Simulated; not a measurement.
# ZnSiP2: response to strain

Take ZnSiP₂ in the chalcopyrite structure (space group I-42d, No. 122; a = 5.353 Å, c = 10.445 Å) as the base. Axes: x, y, z lie along a, b, c of the conventional cell.

Strains are applied to the cell and any free atomic positions relax.

All numbers come from plane-wave PAW DFT at the PBEsol level (unnamed code 420 eV), scalar-relativistic without spin-orbit coupling.

Notes on the quantities. energy relative to the base: free energy F; pressure: mean of the normal stresses, compression positive.

```json
[
 {"case": "base", "shortest interatomic distance": "2.255 Å", "band gap": "1.16 eV", "energy relative to the base": "0 meV/atom", "pressure": "0.0 kbar"},
 {"case": "tensor shear ε_xz = +2.00 %", "shortest interatomic distance": "2.242 Å", "band gap": "1.01 eV", "energy relative to the base": "+6.7 meV/atom", "pressure": "0.4 kbar"},
 {"case": "tensor shear ε_xz = +1.60 %", "shortest interatomic distance": "2.245 Å", "band gap": "1.06 eV", "energy relative to the base": "+4.3 meV/atom", "pressure": "0.2 kbar"},
 {"case": "tensor shear ε_xz = +0.40 %", "shortest interatomic distance": "2.252 Å", "band gap": "1.15 eV", "energy relative to the base": "+0.3 meV/atom", "pressure": "0.0 kbar"},
 {"case": "tensor shear ε_xz = +0.80 %", "shortest interatomic distance": "2.250 Å", "band gap": "1.13 eV", "energy relative to the base": "+1.1 meV/atom", "pressure": "0.1 kbar"},
 {"case": "tensor shear ε_xz = +1.20 %", "shortest interatomic distance": "2.247 Å", "band gap": "1.10 eV", "energy relative to the base": "+2.4 meV/atom", "pressure": "0.1 kbar"}
]
```

Stability against distortions was not tested.
